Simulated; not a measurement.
## Worked example: self-consistent single point of Be (P-3m1, 2 atoms in the cell) in the unnamed code

Level of theory: PBE (plane waves, PAW; the unnamed code).

Input as run:

Unnamed-code input:
```yaml
# Be
crystal:
  lattice:
    - [1.13927500, -1.97328200, 0.00000000]
    - [1.13927500, 1.97328200, 0.00000000]
    - [0.00000000, 0.00000000, 3.56210000]
  atoms:
    - { symbol: Be, position: [0.33333300, 0.66666700, 0.26403700] }
    - { symbol: Be, position: [0.66666700, 0.33333300, 0.75000000] }
basis:
  ecutwfc: 420.0
kpoints:
  mp_grid: { grid: [16, 16, 9] }
hamiltonian:
  xc: pbe
  pseudopotentials: { kind: paw }
scf:
  occupations: { method: fermi_dirac, width: 0.1 }
output:
  forces: true
  eigenvalues: true
  stress: true
```

The program printed (abridged):

```
WARN the atoms were moved onto the symmetric positions of the space group found under crystal.symmetry.tolerance 1.0e-5 (fractional …
WARN dft: RAYON_NUM_THREADS=1 ignored (pool sized by the plan → 1); use --threads N
Pseudopotentials: kind: paw
Pseudopotential: Be, paw, valence charge 2
Crystal: 2 atoms, lattice volume = 16.016 Å³
Basis set: ecut = 420 eV, 311 PW (Γ), exchange–correlation on 32×32×48 points (8 copies of the dense FFT grid, shifted against one another)
Bands: 6, of which v1, the nominal top of the filled ones, is band 2 counted from 1 (1 counted from 0)
Symmetry: 12 space group operations
Space group: P-3m1 (ITA 164), of the structure as read, at distance tolerance 2.5e-5 Å
k-points: 234 of 2304
Initial density: superposition of atomic densities (neutral atoms: chi_scale 0, normalization atom), corrected by the library's trained network
Initial wavefunctions: pseudopotential atomic-orbital guess
Eigensolver: davidson
Functional: x = pbe(κ = 0.804, μ = 0.2195149727645171), c = pbe(β = 0.06672455060314922)
SCF iter   1: F=—  HF=-185.522963 eV  |F-HF|=—  |Δ(HF+E_count)|=         —  Δρ=1.11e-3  dr2=1.37e-4  ethr=1.77e-3  ⟨swp⟩=5.4  Hψ=12204  notcnv=0
all-band conjugate gradients solve this SCF's bands
preconditioner: auto → none
SCF iter   2: F=—  HF=-185.523007 eV  |F-HF|=—  |Δ(HF+E_count)|=   4.34e-5  Δρ=6.93e-4  dr2=5.50e-5  ethr=3.43e-6  ⟨swp⟩=1.3  Hψ=3358  notcnv=0
SCF iter   3: F=—  HF=-185.522986 eV  |F-HF|=—  |Δ(HF+E_count)|=   2.02e-5  Δρ=3.00e-5  dr2=2.04e-7  ethr=1.38e-6  ⟨swp⟩=1.0  Hψ=1404  notcnv=0
SCF iter   4: F=—  HF=-185.522986 eV  |F-HF|=—  |Δ(HF+E_count)|=   3.45e-7  Δρ=1.80e-5  dr2=1.43e-7  ethr=5.11e-9  ⟨swp⟩=2.2  Hψ=1805  notcnv=0
iter 5 did not close the SCF: its close was put off for the readings that it lacked (scf_convergence_deferred on its scf_iter line)
SCF iter   5: F=-185.522986 eV  HF=-185.522986 eV  |F-HF|=4.28e-11  |Δ(HF+E_count)|=   5.51e-8  Δρ=1.49e-6  dr2=2.98e-10  ethr=3.58e-9  ⟨swp⟩=1.6  Hψ=1609  notcnv=0
SCF iter   6: F=-185.522986 eV  HF=-185.522986 eV  |F-HF|=2.10e-12  |Δ(HF+E_count)|=  2.58e-11  Δρ=1.89e-7  dr2=2.32e-12  ethr=7.45e-12  ⟨swp⟩=1.2  Hψ=3743  notcnv=0
SCF 1 converged in 6 iterations: F = -185.522986 eV  dr2 = 2.32e-12
SCF converged after 6 iterations
Free energy (F): -185.522986 eV
Harris-Foulkes:  -185.522986 eV  (|F-HF|=2.10e-12)
Internal energy: -185.519908 eV  (E = F + TS)
E sigma→0 (E₀):  -185.521447 eV
Entropy (-TS):   -0.003078 eV (-1.539 meV/atom)
Fermi energy:    7.966380 eV
--- Per-component energies (eV) ---
  E_band       = 11.936014
  E_kinetic    = 41.760625
  E_local      = 5.452878  (includes V_loc(G=0)·N_el)
  E_nonlocal   = 8.851337
  E_hartree    = 0.112785
  E_xc         = -39.488516
  E_vxc        = -41.514551  (∫ρ·V_xc dr)
  E_paw        = -119.132388  (= ΣΔE_a)
  E_vpaw       = -2.839842  (= ΣTr[D̂ρ^β])
  E_aug_tail   = -0.000001  (compensation charges beyond the density's cutoff)
  E_ewald      = -83.076627
  E_smearing   = -0.003078  (= −TS)
  E_closure    = 0.000000  (closes the sum)
  Σ components = -185.522986   (vs F -185.522986, Δ=0.00e0)
--- Forces (eV/Å), atoms counted from 1 ---
  atom   1  Be    -0.00000000     0.00000000    -0.39188359
  atom   2  Be     0.00000000    -0.00000000     0.39188359
  max |Σ_I F_I| component: 7.40e-17 eV/Å
--- Stress (GPa, compression-positive) ---
       -1.811722      -0.000000      -0.000000
       -0.000000      -1.811722      -0.000000
       -0.000000      -0.000000      -0.039896
  P = ⅓ Tr σ = -1.2211 GPa (-12.211 kbar)
  The stress holds the Pulay correction. Without it, at fixed plane waves, as pw.x and ABINIT print it: P = -1.2644 GPa
--- Band table (eV; the first three rows and the last of 234) ---
  k-point 0: bands = ["-3.2724", "3.6853", "9.1850", "23.6807", "23.6807", "26.5577"]
  k-point 1: bands = ["-3.1651", "3.0717", "10.0478", "23.7782", "23.7782", "26.5240"]
  k-point 2: bands = ["-2.8430", "1.8369", "12.0244", "24.0615", "24.0615", "26.0938"]
  k-point 233: bands = ["6.2818", "6.6789", "8.2389", "9.3056", "14.1575", "14.3867"]
```

The run converged in 6 iterations.

The starting cell has typed, rounded lattice constants, without a prior relaxation at this level. Its lattice was rescaled by up to half a per cent. One atom was moved a little off its site on purpose. The unnamed code's pressure includes its estimate of the finite-basis (Pulay) stress.
